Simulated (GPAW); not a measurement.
# σyy against uniaxial strain in zinc-blende GaN (space group 216): C12 (GPAW, PBEsol)

```xyz
2
Lattice="0.0000 2.2791 2.2791 2.2449 0.0000 2.2791 2.2449 2.2791 0.0000" Properties=species:S:1:pos:R:3 pbc="T T T"
Ga     0.0000     0.0000     0.0000
N      3.3674     3.4186     3.4186
```

Computed with PBEsol, GPAW PAW datasets PBEsol (made by gpaw-setup) (plane waves; GPAW). Settings: mode = pw; ecut = 1040 eV; xc = PBEsol; kpts = 14 14 14; mesh shift (steps) = 0 0 0; occupations.name = fermi-dirac; occupations.width = 0.01 eV; nbands = -6; convergence.density = 1e-06 e/electron; convergence.energy = 1e-06 eV/electron; convergence.bands = -4; symmetry.symmorphic = false; symmetry.tolerance = 0.0005; maxiter = 120. The cell above is the first row's. The rows stretch one cube axis (x) by the strain ε and hold the other two. Stress is positive in tension. In all rows fractional positions and the k mesh are held.

| ε (%) | σyy (GPa) |
|---|---|
| -1.5 | ? |
| -1.0 | -1.63 |
| -0.5 | -0.78 |
| 0.0 | 0.04 |
| 0.5 | 0.83 |
| 1.0 | 1.59 |
| 1.5 | 2.32 |
| 2.0 | 3.02 |

Problem. Using a parabola, estimate the missing σyy at ε = -1.5 from the other rows, showing the fit.

Solution. Least squares gives σyy = 0.040 + 1.6100·ε - 0.0600·ε². Residuals (row less fit): 0.000, 0.000, 0.000, 0.000, 0.000, 0.000, 0.000; standard error 0.000 (degrees of freedom: 4). The slope at ε = 0, 1.6100 GPa per cent, gives C12 ≈ 100 × 1.6100 = 161 GPa, for the static lattice. At the withheld row, σyy = 0.040 + 1.6100 × (-1.5) - 0.0600 × (-1.5)² = -2.510 GPa. The calculation gives -2.52 GPa, 0.010 GPa below the prediction (0.2 % of the range of σyy in the table). The row lies outside the fitted rows, so this is an extrapolation.

Carrying the step between the two nearest rows on in a straight line would have given -2.48, off by 0.04; series whose last step already gives the withheld value aren't shown. The reference cell has the volume at which an earlier scan in this program and functional put its minimum by a fit. This is a metastable polymorph. The runs keep the symmetry of the cell, so they don't test it for distortions. The unstrained cell stands at a pressure of -0.04 GPa, and the constants belong to that pressure. By symmetry this strain leaves no force on the atoms; the largest in the rows is 0.000 eV/Å. Cutoffs and mesh are single choices, not tested for convergence of this quantity. Series with a scatter that would blur these digits, or in which a gap closes, are not shown. Strain series were run only where this level's volume lies within 10 % of a first guess from the measured size.
